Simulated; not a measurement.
Abridged output:

```
Relaxation: its limit of steps is 50 (relax.max_steps)
Pseudopotential: C, paw, valence charge 4
Crystal: 2 atoms, lattice volume = 11.048 Å³
Basis set: ecut = 420 eV, 213 PW (Γ), exchange–correlation on 36×36×36 points (8 copies of the dense FFT grid, shifted against one another)
Bands: 8, of which v1, the nominal top of the filled ones, is band 4 counted from 1 (3 counted from 0)
Symmetry: 16 space group operations
k-points: 349 of 4096
Functional: x = pbe(κ = 0.804, μ = 0.2195149727645171), c = pbe(β = 0.06672455060314922)
SCF iter   1: F=—  HF=-501.581050 eV  |F-HF|=—  |Δ(HF+E_count)|=         —  Δρ=1.84e-3  dr2=5.83e-5  ethr=1.77e-3  ⟨swp⟩=4.8  Hψ=18183  notcnv=0
SCF iter   2: F=—  HF=-501.581203 eV  |F-HF|=—  |Δ(HF+E_count)|=   1.54e-4  Δρ=9.14e-4  dr2=1.37e-5  ethr=7.28e-7  ⟨swp⟩=2.0  Hψ=6983  notcnv=0
SCF 1 converged in 6 iterations: F = -501.581274 eV  dr2 = 3.07e-12
relax step   1: F+E_penalty+E_count = -501.58127365 eV  Δ(F+E_penalty+E_count) = +0.000e0 eV  max|allowed force component| = 5.551e-17 eV/Å  Δτ_max = 0.0000 Å  (6 SCF iters, accepted)
SCF converged after 6 iterations
Free energy (F): -501.581274 eV
Internal energy: -501.581274 eV  (E = F + TS)
E sigma→0 (E₀):  -501.581274 eV
Fermi energy:    15.782858 eV
--- Forces (eV/Å), atoms counted from 1 ---
  atom   1  C     -0.00000000     0.00000000     0.00000000
  atom   2  C      0.00000000     0.00000000    -0.00000000
--- Stress (GPa, compression-positive) ---
        4.554035       0.000000      -0.000000
        0.000000       4.554035      -0.000000
       -0.000000      -0.000000      32.788368
  P = ⅓ Tr σ = 13.9655 GPa (139.655 kbar)
--- Relaxed structure (1 steps of the walk, 1 accepted, 0 SCFs on fresh bases) ---
  atoms:
    - { symbol: C, position: [0.0, 0.0, 0.0] }
    - { symbol: C, position: [0.25, 0.25, 0.24999999999999994] }
```

Q: What was computed, and what are the main results?

A: C, 2 atoms in the cell, with DFT with PBE, PAW potentials and a 420 eV plane-wave cutoff, scalar-relativistic without spin-orbit coupling. The last SCF converged to F = -501.581274 eV, or -250.7906 eV per atom, at a pressure of 13.97 GPa. The total energy compares only with runs of the same code, potentials and settings.

The cells carry an imposed strain or load. No phonon test of stability was made. The cell was made from C in the diamond structure (space group Fd-3m, No. 227) by this change: uniaxial strain ε_zz = −3.00 %.

Keys are those of the program.
